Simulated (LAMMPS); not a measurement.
Symmetric tilt boundaries about [1-10] in Si (diamond structure) at 0 K, each the lowest of many starting structures.

All values are model results, not measurements: classical force field (static), pair style tersoff, file SiC_1994.tersoff; code LAMMPS.

```csv
rotation (°),energy,Σ,excess volume,plane
38.9,1.06 J/m²,9,0.26 Å,(114)
50.5,0.798 J/m²,11,0.17 Å,(113)
70.5,0.966 J/m²,3,0.25 Å,(112)
```

Caution (rows 38.9; 50.5): the lowest energy was reached by under three starts, so a lower structure may have been missed.
